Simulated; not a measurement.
Base system: Cd in the hcp (Mg type) structure (space group P6_3/mmc, No. 194; a = 3.0159 Å, c = 5.8216 Å).

Now apply this change: cell and atoms relaxed at a pressure of 30 GPa.

Levels (PAW, earlier PAW set): PBE (420 eV, scalar-relativistic without spin-orbit coupling); PBE+SOC (420 eV, noncollinear with spin-orbit coupling).

The geometry is relaxed with PBE.

| Property | Value |
|---|---|
| PBE pressure | 30.0 GPa |

Problem. How does going to PBE+SOC change the pressure?

Solution. The pressure drops by 0.2 GPa (30.0 GPa → 29.8 GPa).

Single points use the geometry relaxed with PBE. The spin-orbit shifts are approximate. Load acts through the strain it causes; cell and atoms are relaxed under it. Whether these cells are dynamically stable was not tested. Competing high-pressure phases were not computed.
